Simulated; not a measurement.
Base system: GaN in the zinc blende structure (space group F-43m, No. 216; a = 4.549 Å). Axes: x, y, z lie along the cube axes.

Calculations: PBE, spin-orbit coupling left out.

The change: biaxial strain −1.00 %, plane normal [001], relaxed out of plane (Cartesian); in-plane vectors clamped, the third vector and the atoms free.

Question: Estimate the effect on the ratio −ε⊥/ε∥.

Answer: The ratio −ε⊥/ε∥ comes out as 1.02.

Question: How does this affect the energy relative to the base?

Answer: The energy grows by 1.9 meV/atom.

Whether these cells are dynamically stable was not tested. This is not the structure that GaN has at room temperature and ambient pressure.
